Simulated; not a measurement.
## A computed series for Au: response to strain

The reference is Au in the fcc (Cu type) structure (space group Fm-3m, No. 225; a = 4.083 Å; relaxed with 0.1 eV smearing). Axes: x, y, z lie along the cube axes.

Strains are applied to the cell and any free atomic positions relax; under biaxial strain the out-of-plane vector relaxes too.

The values are results of PBEsol (plane waves to 420 eV, PAW, no spin-orbit coupling), not measurements.

Notes on the quantities. pressure: mean of the normal stresses.

```json
[
 {"variant": "base", "pressure": "0.0 GPa", "volume per atom": "17.02 Å³"},
 {"variant": "biaxial strain −2.58 %, plane normal [001]", "pressure": "?", "volume per atom": "?"},
 {"variant": "biaxial strain −1.80 %, plane normal [001]", "pressure": "?", "volume per atom": "16.91 Å³"},
 {"variant": "biaxial strain −3.86 %, plane normal [110]", "pressure": "2.4 GPa", "volume per atom": "16.92 Å³"},
 {"variant": "biaxial strain +1.97 %, plane normal [111]", "pressure": "-1.8 GPa", "volume per atom": "17.23 Å³"},
 {"variant": "isotropic strain +2.52 %", "pressure": "-10.5 GPa", "volume per atom": "18.34 Å³"},
 {"variant": "isotropic strain +3.89 %", "pressure": "-14.3 GPa", "volume per atom": "19.08 Å³"},
 {"variant": "uniaxial strain ε_yy = −2.44 %", "pressure": "4.7 GPa", "volume per atom": "16.60 Å³"},
 {"variant": "uniaxial strain ε_yy = −0.59 %", "pressure": "1.1 GPa", "volume per atom": "16.92 Å³"},
 {"variant": "uniaxial strain ε_zz = +4.96 %", "pressure": "-7.3 GPa", "volume per atom": "17.86 Å³"}
]
```

Task: Some entries are withheld; estimate them.

Result: 
- biaxial strain −2.58 %, plane normal [001], pressure: 1.9 GPa
- biaxial strain −2.58 %, plane normal [001], volume per atom: 16.86 Å³
- biaxial strain −1.80 %, plane normal [001], pressure: 1.2 GPa

No symmetry-breaking start was tried, so stability is untested. Competing phases were not computed, and the real material may leave this structure well within this range.

The program is a quantum-chemistry and plane-wave code.
